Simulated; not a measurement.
(SrTiO3)5/(SrZrO3)3 cubic perovskite (001) superlattice on SrZrO3 (SrZrO3 held in this type, which need not be the stable form; untilted and non-polar, as the cell's symmetry holds it, where a distortion can lie lower)

A (001) superlattice of 5 unit cells of SrTiO3 and 3 of SrZrO3 (both in the cubic perovskite type), in-plane lattice that of SrZrO3; the cell holds Sr8O24Ti5Zr3 (SrZrO3 held in this type, which need not be the stable form; untilted and non-polar, as the cell's symmetry holds it, where a distortion can lie lower).

All values below come from PBE (plane waves to 420 eV, PAW). No spin–orbit coupling; the runs are not spin-polarised; PBE gaps are too small against experiment. Its k-point mesh 6×6×1, Fermi–Dirac width 0.01 eV.

period: 31.60 Å
in-plane lattice vector: 4.172 Å
strain of bulk SrTiO3 held on this lattice, in plane and along the normal: +5.98 %, then -3.04 %
PBE gap of the superlattice over the mesh and listed points off it: 1.64 eV

```
CELL_PARAMETERS angstrom
      4.17207     0.00000     0.00000
      0.00000     4.17207     0.00000
      0.00000     0.00000    31.60144
ATOMIC_POSITIONS crystal
  Sr 0.00000 0.00000 0.00072
  O  0.50000 0.50000 0.99911
  Ti 0.50000 0.50000 0.05883
  O  0.50000 0.00000 0.05904
  O  0.00000 0.50000 0.05904
  Sr 0.00000 0.00000 0.12040
  O  0.50000 0.50000 0.11974
  Ti 0.50000 0.50000 0.17997
  O  0.50000 0.00000 0.18006
  O  0.00000 0.50000 0.18006
  Sr 0.00000 0.00000 0.24062
  O  0.50000 0.50000 0.24046
  Ti 0.50000 0.50000 0.30083
  O  0.50000 0.00000 0.30083
  O  0.00000 0.50000 0.30083
  Sr 0.00000 0.00000 0.36104
  O  0.50000 0.50000 0.36120
  Ti 0.50000 0.50000 0.42169
  O  0.50000 0.00000 0.42159
  O  0.00000 0.50000 0.42159
  Sr 0.00000 0.00000 0.48125
  O  0.50000 0.50000 0.48192
  Ti 0.50000 0.50000 0.54283
  O  0.50000 0.00000 0.54262
  O  0.00000 0.50000 0.54262
  Sr 0.00000 0.00000 0.60093
  O  0.50000 0.50000 0.60255
  Zr 0.50000 0.50000 0.66925
  O  0.50000 0.00000 0.66916
  O  0.00000 0.50000 0.66916
  Sr 0.00000 0.00000 0.73438
  O  0.50000 0.50000 0.73480
  Zr 0.50000 0.50000 0.80083
  O  0.50000 0.00000 0.80083
  O  0.00000 0.50000 0.80083
  Sr 0.00000 0.00000 0.86728
  O  0.50000 0.50000 0.86685
  Zr 0.50000 0.50000 0.93240
  O  0.50000 0.00000 0.93249
  O  0.00000 0.50000 0.93249
```
